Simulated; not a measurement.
Structure of amorphous Si24O48Mo (periodic cell): The frame is taken from the quench, at a set temperature of 300 K (mean kinetic temperature of the stretch 342 K), run with the CHGNet potential and a short-range wall. O atoms were pushed apart under 1.9 Å during the dynamics, to hinder bonds among them. The volume is set by the preparation, not predicted. It is a model cell: composition and starting density were chosen by hand, and all elements were melted together. Formal charges leave 6 electrons over. Levels lie close to the Fermi energy in this frame, and no moments were tried. The stretch lasted under a few ps.

```xyz
73
Lattice="10.3371 0.0000 0.0000 0.0000 10.3371 0.0000 0.0000 0.0000 10.3371" Properties=species:S:1:pos:R:3 pbc="T T T"
Si     4.7703     5.0047     2.9346
Si     9.0124     4.4144     9.9615
Si     5.0353    10.0137     3.4429
Si     1.5789     9.3999     7.0449
Si     7.8676     6.9715     5.8845
Si     4.7234     3.0263     5.4406
Si     9.5097     4.4525     5.1843
Si     3.0695     6.9539     1.2512
Si     6.2192     0.1254     0.7175
Si     6.0918     3.2818     0.4789
Si     9.5252     5.2506     2.3500
Si    10.1184     1.0053     3.5104
Si     9.2439     9.5283     5.6414
Si     5.0353     4.5974     8.2246
Si     3.5885     7.0697     7.2634
Si     5.1426     8.3284     9.4676
Si     0.7660     7.7496     1.4292
Si     7.4381     6.4499     8.7485
Si    10.1312     3.3135     7.1454
Si     5.0978     7.2180     4.8238
Si     2.6128     0.9186     4.6768
Si     7.3753     1.2638     4.8462
Si     1.0499     1.3108     8.8034
Si     9.4655     0.0184     0.5618
O     10.0602     4.3209     3.6495
O      2.2392     8.1847     1.9505
O     10.0177     0.7744     9.5835
O      3.5080     5.6274     2.0880
O      3.3891     2.0356     5.6016
O      4.2412     7.6217     0.3501
O      4.3595     4.0394     4.2189
O      9.8880     0.7733     1.9133
O      9.9606     9.8915     4.2104
O      8.7059     8.1146     5.0851
O      5.3448     9.9162     9.8034
O      0.1200     6.5631     2.3772
O      6.5387     5.2384     8.1254
O      8.5937     5.9596     9.7420
O      8.6568     1.7529     3.8484
O      8.9140     3.1220     6.0285
O      5.6207     6.1832     3.5912
O      2.1392     7.8424     7.2930
O      5.0120     3.6366     9.5976
O      4.5475     8.1905     7.9708
O      4.6027     8.5852     4.1231
O      1.8831     2.4686     9.5397
O      0.4097     4.7189     6.2899
O      6.5777     7.5532     9.4996
O      1.6838     6.5663     0.3523
O      1.8952    10.2933     8.3568
O      6.2637     2.4643     5.1968
O      6.3194     0.1735     4.3212
O     10.2056     9.3432     6.9279
O      4.5634     3.6863     6.9247
O      3.8628     6.6218     5.6645
O      3.5917     0.4575     3.4446
O      8.3012     5.5856     5.2880
O      2.1997    10.0311     5.6767
O      6.2729     7.4215     5.9260
O      8.1834     7.1322     7.4890
O      7.8508    10.1645     0.5274
O     10.0747     8.7428     0.6422
O     10.0805     4.3163     0.8644
O      1.2263     1.5713     3.9849
O      8.0937     0.3335     6.1075
O      5.7402     4.1910     1.8709
O      5.7457     9.6637     2.0218
O      5.9088     1.7345     0.8782
O      7.6672     3.5538     0.0354
O      0.6112     1.9070     7.2911
O      9.5848     3.7544     8.5947
O      3.8205     5.7520     8.3861
Mo     1.8204     4.4824     9.9198
```

All values below come from PBE, scalar-relativistic without spin-orbit coupling (plane waves to 420 eV, PAW). Sampling: the zone centre alone; Fermi-Dirac width 0.02 eV; no spin polarisation. One k-point is coarse where levels lie close to the Fermi energy, as here: forces can move by some tenths of an eV/Å on a denser mesh.

Question: What static pressure (without the ions' kinetic part) does the frame have on this sampling and cutoff?

Answer: -1.45 GPa

Question: Give the forces on the atoms.

Answer: 
```
atom     Fx     Fy     Fz
----  -----  -----  -----
Si1    0.98  -2.17  -0.40
Si2   -0.73  -0.90   1.02
Si3    0.58  -1.51   0.75
Si4   -1.57  -1.15  -0.19
Si5   -0.10   2.12   1.39
Si6   -0.38  -0.20   0.20
Si7   -0.23   0.97  -0.64
Si8    0.65   0.00  -1.54
Si9    1.71   1.18  -0.50
Si10   0.44   1.54   0.90
Si11  -2.38  -1.41  -0.64
Si12  -1.73  -0.29  -0.47
Si13  -0.59   0.78  -0.01
Si14  -0.59  -1.42   0.02
Si15  -0.85  -0.32   0.35
Si16   0.01  -0.50   0.92
Si17  -1.57  -2.23  -1.09
Si18   0.60   0.84  -1.14
Si19   0.56   0.69  -0.38
Si20   1.16  -0.04  -1.70
Si21  -0.82   0.85   0.41
Si22   1.20   0.50   1.40
Si23  -0.28  -0.27  -0.77
Si24  -0.24  -1.40   0.34
O25    0.04  -0.13   1.01
O26    0.17   1.18   1.40
O27    0.61   0.22   0.00
O28   -0.29   0.46   0.10
O29    0.66  -0.61  -1.08
O30    0.23   0.00  -0.53
O31   -0.12   0.23  -0.96
O32    1.18   0.37  -0.06
O33    0.59   0.29   0.43
O34   -0.96  -0.99   0.59
O35    0.07  -0.58  -0.40
O36    1.37   2.80  -0.22
O37   -0.94  -0.43  -0.13
O38    0.29  -0.17   0.28
O39   -1.09  -0.23   0.69
O40    0.49   0.42  -0.12
O41   -0.09   1.90   1.51
O42   -0.21   0.22  -0.28
O43    0.38   0.74  -0.40
O44   -0.02   0.14  -0.27
O45    0.13  -0.04  -0.05
O46    0.16   1.34   0.61
O47   -0.75  -1.83   0.52
O48   -0.96   0.72   0.83
O49    0.20  -0.28  -0.41
O50    0.19   0.42   0.64
O51    0.00   0.09   0.33
O52   -1.04  -0.41  -1.06
O53    2.37  -0.10  -0.04
O54    1.36   1.18   0.99
O55   -0.81  -0.04   2.23
O56    0.73   0.32  -0.12
O57    0.45  -1.76  -0.75
O58    0.25  -0.15  -0.14
O59    0.52  -0.69  -1.18
O60    0.51  -0.21  -0.53
O61   -0.91   0.42  -0.23
O62    0.79   0.53   0.68
O63    1.53   0.27  -0.26
O64    0.72   0.06   0.08
O65    0.24   0.29  -1.61
O66   -0.35  -0.53  -0.97
O67   -0.90   0.17   0.31
O68    0.14  -1.01   0.06
O69   -1.07  -0.25   0.03
O70   -0.24   0.60   0.46
O71    0.04  -0.01   0.36
O72   -0.17   0.35  -1.30
Mo73  -1.30  -0.96   0.73
```
(forces in eV/Å)
